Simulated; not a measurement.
# O2 on monolayer 1H MoS2, one in a 3x3 cell, started at the site 'bridge S-S (span 3.2 Å)'

Host crystal: monolayer 1H MoS2, with a band gap (PBE, scalar-relativistic without spin-orbit coupling).

Method: PBE with D3(BJ) dispersion (plane waves to 420 eV, PAW).

Set-up: 29 atoms; mesh 2x2x1; 0.01 eV smearing; dipole correction on; 1 atoms held, the rest relaxed; no symmetry held; spin-polarised from one start with parallel moments (other orders not tried), ending with about 2.0 μB a cell; orders that need a larger cell were not tried, no spin-orbit, no U. At the end no host atom lies within bonding distance. In D3-corrected PBE it is, or lies within 0.03 eV of, the lowest of the starts that converged.

```json
{
 "adsorption energy against O2(g)": "-0.10 eV",
 "change_of_the_step_from_the_bottom_to_the_top_vacuum_level_against_the_clean_slab": "-0.014 eV",
 "energy_released_by_relaxation": "1.76 eV",
 "height of the binding atom over the mean of the host atoms within 0.3 Å of the top one": "3.153 Å",
 "magnetic_moment_of_the_cell": "2.00 μB",
 "nearest_host_atoms_of_the_binding_atom": "S at 3.52 Å, S at 3.57 Å, S at 4.03 Å",
 "largest_move_of_a_host_atom": "0.01 Å",
 "cost": "very roughly 20 core-minutes"
}
```

A negative adsorption energy means that the adsorbate is more stable on the surface than in its reference.
